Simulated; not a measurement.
Time series of an NVE run of composition Si3Ge, cell Si48Ge16, brought to this temperature after a much hotter stage, at a temperature that wasn't checked against the liquidus, so perhaps supercooled [in the run: it was liquid; density 3.29 g/cm³]. Calculation: PBE (plane waves, PAW). Free energies are counted from the first row's. On the run's last frame a denser k-mesh moved the forces by 0.105 eV/Å rms, the static pressure by 0.16 GPa and the free energy by 12 meV/atom, which is about how far such values are converged.

| t (fs) | F − F0 (eV) | E_kin (eV) | P (GPa) |
|---|---|---|---|
| 0.0 | 0.000 | 11.290 | 0.47 |
| 114.0 | -0.783 | 12.069 | 0.35 |
| 228.0 | 0.542 | 10.749 | -0.46 |
| 342.0 | -0.157 | 11.445 | -1.34 |
| 456.0 | 0.995 | 10.296 | 0.76 |
| 570.0 | 0.118 | 11.170 | -0.60 |
| 684.0 | -0.197 | 11.485 | 0.57 |
| 798.0 | 0.246 | 11.042 | -0.43 |
| 912.0 | 1.021 | 10.266 | -0.81 |
| 1026.0 | 0.962 | 10.324 | -0.43 |
| 1140.0 | -0.929 | 12.221 | -0.69 |
| 1254.0 | -0.617 | 11.905 | -0.79 |
| 1368.0 | -0.003 | 11.292 | 0.04 |
| 1482.0 | 0.266 | 11.024 | -0.37 |
| 1596.0 | 0.093 | 11.197 | 0.43 |
| 1710.0 | 1.210 | 10.081 | 0.42 |
| 1824.0 | -0.920 | 12.209 | 0.14 |
| 1938.0 | -0.219 | 11.507 | 0.67 |
| 2052.0 | 1.151 | 10.140 | 0.85 |
| 2166.0 | -0.352 | 11.643 | -0.68 |
| 2280.0 | -1.345 | 12.631 | -0.16 |
| 2394.0 | 1.549 | 9.740 | 0.97 |
| 2508.0 | -1.329 | 12.612 | 1.52 |
| 2622.0 | -1.130 | 12.421 | -1.07 |
| 2736.0 | -1.453 | 12.742 | -0.30 |
| 2850.0 | -1.494 | 12.781 | 0.23 |
| 2964.0 | -0.001 | 11.291 | -0.08 |
| 3078.0 | -0.342 | 11.628 | -0.29 |
| 3192.0 | -0.666 | 11.953 | 0.36 |
| 3306.0 | -1.069 | 12.353 | 1.05 |
| 3420.0 | -0.538 | 11.824 | 0.77 |
| 3534.0 | 0.893 | 10.399 | -1.78 |
| 3648.0 | 1.288 | 10.002 | 0.74 |
| 3762.0 | -0.405 | 11.693 | -0.28 |
| 3876.0 | -0.095 | 11.382 | 2.04 |
| 3990.0 | -0.347 | 11.637 | -0.79 |
| 4104.0 | -0.122 | 11.414 | -0.55 |
| 4218.0 | -0.513 | 11.798 | -0.12 |
| 4332.0 | 1.000 | 10.291 | 0.04 |
| 4446.0 | -0.880 | 12.166 | -1.12 |
| 4560.0 | 0.210 | 11.078 | -0.01 |
| 4674.0 | 0.042 | 11.246 | -0.01 |
| 4788.0 | 0.670 | 10.620 | -0.25 |
| 4902.0 | -1.755 | 13.043 | -1.47 |
| 5016.0 | 0.641 | 10.647 | 0.64 |
| 5130.0 | 0.782 | 10.511 | 0.84 |
| 5244.0 | 0.553 | 10.736 | 0.01 |
| 5358.0 | -1.653 | 12.937 | -0.29 |
| 5472.0 | 0.727 | 10.565 | -0.61 |
| 5586.0 | 0.625 | 10.666 | 0.76 |
| 5700.0 | -0.373 | 11.663 | -1.09 |
| 5814.0 | -0.651 | 11.939 | -1.30 |
| 5928.0 | -0.591 | 11.880 | -0.56 |
| 6042.0 | -0.992 | 12.281 | -0.18 |
| 6156.0 | -2.408 | 13.696 | 0.03 |
| 6270.0 | -0.101 | 11.392 | 0.41 |
| 6384.0 | 0.140 | 11.151 | -1.69 |
| 6498.0 | 1.786 | 9.504 | -0.78 |
| 6612.0 | -0.534 | 11.819 | 0.17 |
| 6726.0 | 0.279 | 11.005 | -0.51 |
| 6840.0 | 1.227 | 10.066 | 0.26 |
| 6954.0 | -0.642 | 11.928 | 0.38 |
| 7068.0 | -1.162 | 12.447 | 0.24 |
| 7182.0 | -0.034 | 11.322 | -0.53 |
| 7296.0 | 0.116 | 11.173 | 0.29 |
| 7410.0 | -1.166 | 12.449 | 0.62 |
| 7524.0 | -0.489 | 11.778 | -0.55 |
| 7638.0 | -0.737 | 12.022 | 0.34 |

### Question
Estimate the mean temperature and pressure of the run and judge its energy conservation.

### Answer
With 3N − 3 = 189 degrees of freedom, T = 2⟨E_kin⟩/((3N − 3)k_B) = 1403 ± 7 K over all steps; mean pressure -0.04 ± 0.06 GPa; F + E_kin drifts by 0.00 meV/atom per ps, negligible against the thermal energy (3/2)k_BT of 181 meV/atom.
